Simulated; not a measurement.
A geometry from early in the relaxation of Cl on the 1x1 (100) surface of monoclinic HfO2 (cut with top plane 2 O), one in a 1x1 cell, started at the site 'bridge O-O (span 5.2 Å)'.

Host crystal: monoclinic HfO2, with a band gap (PBE, scalar-relativistic without spin-orbit coupling).

```xyz
25
Lattice="5.2120 0.0000 0.0000 0.0000 5.3525 0.0000 0.0000 0.0000 28.5000" Properties=species:S:1:pos:R:3 pbc="T T T"
O      0.9709     4.6212     9.5845
O      1.6351     1.9450     9.5845
Hf     0.3801     0.8579    10.6268
Hf     2.2260     3.5341    10.6268
O      3.8514     4.8211    11.3841
O      3.9666     2.1448    11.3841
O      1.2676     2.3508    12.0762
O      1.3384     5.0271    12.0762
Hf     2.8852     0.9369    12.8417
Hf     4.9328     3.6131    12.8417
O      3.4765     2.6859    13.8904
O      4.3415     0.0097    13.8904
O      0.8734     3.6124    14.6094
O      1.7254     0.9304    14.6068
Hf     0.2619     0.0032    15.6671
Hf     2.3380     2.6848    15.6560
O      3.8855     3.9205    16.5053
O      3.9308     1.2557    16.5363
O      1.2467     1.4767    17.0461
O      1.3350     4.1274    17.1028
Hf     2.8941     0.0466    17.9318
Hf     4.8932     2.7514    17.9906
O      3.5519     1.6469    18.9846
O      4.1584     4.3348    18.9760
Cl     1.0681     1.7862    20.0397
```

Model: 25-atom slab, 9.3 Å thick at the start under the adsorbate (thin: gaps and levels are the slab's own), 4x4x1 mesh, Fermi-Dirac 0.01 eV, dipole correction, one frame; no symmetry held; spin-polarised, no spin-orbit, no U, no dispersion correction.

Task: Which of the free atoms feel forces over three tenths of the largest with PBE, and what are they? Held atoms (counted from 1): 1, 2, 3, 4, 5, 6, 7, 8, 9, 10, 11, 12.

Result: 

| atom | Fx (eV/Å) | Fy | Fz |
|---|---|---|---|
| O23 | -0.44 | 0.07 | 0.50 |
| Hf21 | 0.15 | -0.21 | -0.56 |
| O17 | -0.25 | 0.24 | -0.37 |
| O20 | 0.05 | 0.21 | 0.37 |
| Cl25 | 0.24 | 0.09 | -0.26 |
| O14 | 0.22 | -0.01 | -0.24 |
| Hf16 | 0.03 | -0.20 | 0.23 |
| Hf22 | 0.25 | 0.04 | 0.01 |
| Hf15 | -0.18 | 0.08 | 0.14 |
| O18 | 0.04 | -0.20 | -0.02 |
